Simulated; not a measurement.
What 7 layers does to Cd

Base system: Cd in the hcp (Mg type) structure (space group P6_3/mmc, No. 194; a = 2.962 Å, c = 5.798 Å; a metal, its close-packed planes stacked along the Cartesian z axis). Axes: x lies along a and z along c of the hexagonal cell.

Now apply this change: a free-standing slab of 7 layers (7 atoms, 1 a layer) is cut normal to the z axis, with 15 Å of vacuum and the in-plane cell held at bulk.

Level of theory: Kohn–Sham DFT with the r2SCAN functional, run with PAW and 500 eV plane waves, spin-orbit coupling left out. Settings: 18×18×1 k-points, 0.05 eV Fermi–Dirac smearing, for the changed cell.

```json
[
 {"quantity": "layer's space group (with vacuum)", "base": "–", "changed": "P-6m2 (No. 187)", "shift": "–"},
 {"quantity": "shortest interatomic distance", "base": "296.2 pm", "changed": "296.2 pm", "shift": "0.0 pm"},
 {"quantity": "band gap", "base": "zero", "changed": "zero", "shift": "–"},
 {"quantity": "excess energy per area of both faces (slab less bulk energy over the cell's area: twice a surface energy) (uncertain by up to 0.1 J/m²)", "base": "–", "changed": "0.5 J/m²", "shift": "–"},
 {"quantity": "thickness between the outermost nuclei", "base": "–", "changed": "17.16 Å", "shift": "–"},
 {"quantity": "change of the spacing d12 from its bulk value of 2.899 Å", "base": "–", "changed": "-1.3 %", "shift": "–"},
 {"quantity": "change of the spacing d23 from its bulk value of 2.899 Å", "base": "–", "changed": "-2.5 %", "shift": "–"}
]
```

Final structure:

```
CELL_PARAMETERS angstrom
      2.96202     0.00000     0.00000
      1.48101     2.56519     0.00000
      0.00000     0.00000    32.39386
ATOMIC_POSITIONS crystal
  Cd 0.66667 0.66667 0.23507
  Cd 0.33333 0.33333 0.32335
  Cd 0.66667 0.66667 0.41062
  Cd 0.33333 0.33333 0.50000
  Cd 0.66667 0.66667 0.58938
  Cd 0.33333 0.33333 0.67665
  Cd 0.66667 0.66667 0.76493
```

The excess energy carries the mismatch between the slab's and the bulk's meshes. Stability against distortions was not tested. No dispersion term is included.
